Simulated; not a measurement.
An input (PBEsol (PAW; 420 eV plane waves; scalar-relativistic without spin-orbit coupling)):

Input:
```yaml
crystal:
  lattice:
    - [4.9507187868, 0, 0]
    - [-2.4753593934, 4.2874482364, 0]
    - [0, 0, 5.9158708359]
  atoms:
    - { symbol: Pb, position: [0.6666666667, 0.3333333333, 0.25] }
    - { symbol: Pb, position: [0.3333333333, 0.6666666667, 0.75] }
    - { symbol: S, position: [0.6666666667, 0.3333333333, 0.75] }
    - { symbol: S, position: [0.3333333333, 0.6666666667, 0.25] }
basis: { ecutwfc: 420, ecutrho_ratio: 4, xc_grid: 2, fft_grid_basis: typed }
kpoints: { mp_grid: { grid: [8, 8, 6] } }
hamiltonian:
  xc: pbesol
  dispersion: none
  pseudopotentials: { kind: paw }
scf: { occupations: { method: fermi_dirac, width: 0.05 }, convergence: { dr2_threshold: 0.0000000004 } }
output: { forces: true, stress: true }
```

Problem. Which set-up lines will the program print for symmetry, k-points, plane waves at Γ and bands?

Solution. Space group P63/mmc (ITA 194) with 24 operations, k-points 40 of 384, 2449 plane waves at Γ, 24 bands.

The structure comes from a relaxation that started from wurtzite (P6_3mc) and rose to P6_3/mmc at this level. Distortions that break the symmetry kept in that relaxation weren't tried, so stability against them is untested. This is not the ambient-pressure structure of PbS.
